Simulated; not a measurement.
# A computed series for MnPt3: response to strain

Start from MnPt₃ in the Cu3Au type structure (space group Pm-3m, No. 221; ferromagnetic; relaxed with 0.1 eV smearing).

```xyz
4
Lattice="3.8735 0.0000 0.0000 0.0000 3.8735 0.0000 0.0000 0.0000 3.8735" Properties=species:S:1:pos:R:3 pbc="T T T"
Mn     0.0000     0.0000     0.0000
Pt     0.0000     1.9367     1.9367
Pt     1.9367     0.0000     1.9367
Pt     1.9367     1.9367     0.0000
```

Cartesian axes are those of the cell as printed.

Strains are applied to the cell and any free atomic positions relax.

Method: PBEsol, PAW, 420 eV (scalar-relativistic without spin-orbit coupling).

Candidates:
(a) isotropic strain +3.39 %
(b) uniaxial strain ε_yy = +3.12 %
(c) tensor shear ε_xz = +1.33 %

Notes on the quantities. energy relative to the base: free energy F.

Order them by energy relative to the base, highest first.

(a) isotropic strain +3.39 % (+101 meV/atom), (b) uniaxial strain ε_yy = +3.12 % (+14 meV/atom), (c) tensor shear ε_xz = +1.33 % (+4.2 meV/atom)

The magnetic state is the one reached from the starting moments; the real material's order can differ, and small cells can't hold many antiferromagnetic ones. No phonon test of stability was made.
